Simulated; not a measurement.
The reference is WO$_{3}$ (space group Cmcm, No. 63; a = 5.454 Å, b = 5.474 Å, c = 7.460 Å; a cell from a computed database, its experimental status unchecked).

The values are results of an electronic-structure code, PBEsol, PAW, cutoff 420 eV, no spin-orbit coupling, not measurements.

Base values:

| Property | Value |
|---|---|
| Gap between the host's bands | 1.35 eV |
| Gap character | indirect, Y → Γ |

It is then changed as follows: electron doping at 5.0×10^21 cm⁻³ (0.557 per primitive cell of 8 atoms), with a uniform compensating background at fixed cell and a 300 K Fermi–Dirac width.

### Question
How does this affect the largest internal atomic displacement, gap between the host's bands, Fermi level from band edge and gap character?

### Answer
The largest internal atomic displacement comes out as 0.091 Å; the gap between the host's bands decreases by 0.23 eV to 1.12 eV; the Fermi level relative to the doped band's edge (positive inside the band; to 0.05 eV) is +0.60 eV; the gap character stays indirect, Y → Γ.

Carriers are added with a uniform compensating background; total energy and stress of such cells depend on the potential's zero and are not compared; many-body gap narrowing is missing at this level. With W present, leaving out spin-orbit coupling can change the band edges. No phonon test of stability was made.
